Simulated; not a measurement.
## Alloy series in MoP

Base system: MoP (space group P-6m2, No. 187).

```xyz
2
Lattice="3.2408 0.0000 0.0000 -1.6204 2.8066 0.0000 0.0000 0.0000 3.1954" Properties=species:S:1:pos:R:3 pbc="T T T"
Mo     0.0000     0.0000     0.0000
P      1.6204     0.9355     1.5977
```

The other end (x = 1) is ZrP (space group P-6m2, No. 187; a hypothetical phase, not in the database extracts checked): 18.98 Å³/atom, gap zero; this end may not be an ambient phase.

Zr replaces a fraction x of Mo; each row is one arrangement (x, atoms in the cell, starting space group or random), fully relaxed.

Level of theory: PBE, spin-orbit coupling left out.

Notes on the quantities. mixing energy: to 0.01 eV only: unlike meshes or grids; against an end that may be hypothetical.

```
case                          shortest interatomic distance  mixing energy
----------------------------  -----------------------------  -------------
base                                                2.460 Å              –
x(Zr) = 0.25, 8 atoms, C2                        (withheld)     (withheld)
x(Zr) = 0.25, 8 atoms, Amm2                         2.437 Å  +0.01 eV/atom
x(Zr) = 0.25, 8 atoms, Pmm2                         2.436 Å  +0.01 eV/atom
x(Zr) = 0.333, 6 atoms, Cm                          2.439 Å  +0.02 eV/atom
x(Zr) = 0.667, 6 atoms, R32                         2.575 Å  +0.01 eV/atom
x(Zr) = 0.75, 8 atoms, Cmm2                         2.518 Å  +0.01 eV/atom
x(Zr) = 0.75, 8 atoms, P-6m2                        2.495 Å  +0.02 eV/atom
```

Problem. What belongs in the blanks?

Solution. 
- x(Zr) = 0.25, 8 atoms, C2, shortest interatomic distance: 2.456 Å
- x(Zr) = 0.25, 8 atoms, C2, mixing energy: +0.02 eV/atom

Each cell is one ordered arrangement of few atoms, which overstates ordering effects compared with a random alloy. Stability against distortions was not tested. All final runs are without spin polarisation. An odd electron count without spin: MoP, ZrP, ZrMo2P3 and Zr2MoP3.
